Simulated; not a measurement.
End structure of H on the 1x1 (100) surface of rock-salt ZrC (cut with top plane C + Zr), one in a 1x1 cell, started at the site 'bridge C-Zr (span 2.4 Å)':

Host crystal: rock-salt ZrC, a metal or without a clear band gap (PBE).

```yaml
crystal:
  lattice:
    - [3.32970, 0.00000, 0.00000]
    - [0.00000, 3.32970, 0.00000]
    - [0.00000, 0.00000, 26.50000]
  atoms:
    - { symbol: C, position: [0.00000, 0.00000, 0.36717] }
    - { symbol: Zr, position: [0.50000, 0.50000, 0.37017] }
    - { symbol: C, position: [0.50000, 0.50000, 0.45525] }
    - { symbol: Zr, position: [0.00000, 0.00000, 0.45625] }
    - { symbol: C, position: [0.00166, 0.00166, 0.54582] }
    - { symbol: Zr, position: [0.50034, 0.50034, 0.54264] }
    - { symbol: C, position: [0.51107, 0.51107, 0.63527] }
    - { symbol: Zr, position: [0.00620, 0.00620, 0.62708] }
    - { symbol: H, position: [0.43807, 0.43807, 0.67613] }
```

Model: 9-atom slab, 7.0 Å thick at the start under the adsorbate (thin: gaps and levels are the slab's own), 8x8x1 mesh, Fermi-Dirac 0.1 eV, dipole correction, 4 atoms held, the rest relaxed; symmetry of the start imposed; no spin, no spin-orbit, no U, no dispersion correction. At the end it is bonded to C + Zr. In PBE it is, or lies within 0.03 eV of, the lowest of the starts that converged.

A negative adsorption energy means that the adsorbate is more stable on the surface than in its reference.

Task: Estimate the change of the work function that PBE returns for this input.

Result: -1.95 eV

Task: Estimate the adsorption energy against ½ H2(g) that PBE returns for this input.

Result: -0.25 eV

Task: What work function of the top face does PBE give?

Result: 1.98 eV
